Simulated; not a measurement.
Start from a 16-atom supercell of LiF in the rock salt structure (space group Fm-3m, No. 225; a = 4.068 Å) at its relaxed geometry.

(Cell as relaxed with PBE.)

Levels (PAW): PBE (420 eV, scalar-relativistic without spin-orbit coupling); r2SCAN (500 eV, scalar-relativistic without spin-orbit coupling).

Each level relaxes its own structure.

Modification: one Li atom is added in an open site, starting 1.59 Å from the nearest host atom, atoms relaxed at fixed cell, starting from a slightly rattled geometry.

| quantity | PBE | r2SCAN |
|---|---|---|
| final site of the added atom | 4 F at 1.76 Å (tetrahedral) | 4 F at 1.73 Å (tetrahedral) |
| pressure | 15.7 GPa | 18.6 GPa |
| largest displacement of a host atom from its site in the perfect cell | 0.27 Å | 0.26 Å |

Both levels put the added atom in the same tetrahedral site; PBE's pressure lies 2.82 GPa below r2SCAN's. Neither level is exact; r2SCAN is the comparison here, not a measurement.

In so small a cell the defect repeats every few ångströms: this is an ordered compound, not a dilute defect. A case with no gap was solved on a k-mesh chosen for an insulator, which is coarse for it. Starting moments died away, wholly or in part, for Li interstitial (started 1.59 Å from the nearest host atom) and Li interstitial (started 1.56 Å from the nearest host atom); another magnetic solution may exist.
